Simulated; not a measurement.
A structure of C 3C slid on a shuffle plane off equilibrium:

```yaml
crystal:
  lattice:
    - [2.52547, 0.00000, 0.00000]
    - [-1.26273, 2.18712, 0.00000]
    - [0.00000, 0.29162, 12.37221]
  atoms:
    - { symbol: C, position: [0.00000, 0.00000, 0.00000] }
    - { symbol: C, position: [0.99167, 0.98333, 0.12500] }
    - { symbol: C, position: [0.32222, 0.64445, 0.16667] }
    - { symbol: C, position: [0.31389, 0.62778, 0.29167] }
    - { symbol: C, position: [0.64445, 0.28889, 0.33333] }
    - { symbol: C, position: [0.63611, 0.27222, 0.45833] }
    - { symbol: C, position: [0.96667, 0.93333, 0.50000] }
    - { symbol: C, position: [0.95833, 0.91667, 0.62500] }
    - { symbol: C, position: [0.28889, 0.57778, 0.66667] }
    - { symbol: C, position: [0.28056, 0.56111, 0.79167] }
    - { symbol: C, position: [0.61111, 0.22222, 0.83333] }
    - { symbol: C, position: [0.66944, 0.33889, 0.95833] }
```

Method: PBE (plane waves to 420 eV, PAW). Spin–orbit coupling is left out. Its k-point mesh 9×9×2, Fermi–Dirac width 0.01 eV.

**Question.** What forces act on the atoms (eV/Å, in the order given)?

**Answer.** 
```
atom     Fx      Fy      Fz
----  -----  ------  ------
C1    0.000   0.105   0.063
C2    0.000  -0.221   0.032
C3    0.000   0.008  -0.001
C4    0.000  -0.022   0.002
C5    0.000   0.003  -0.001
C6    0.000  -0.003   0.001
C7    0.000   0.022  -0.002
C8    0.000  -0.008   0.001
C9    0.000   0.221  -0.032
C10   0.000  -0.105  -0.063
C11   0.000   2.146  -0.003
C12   0.000  -2.146   0.003
```
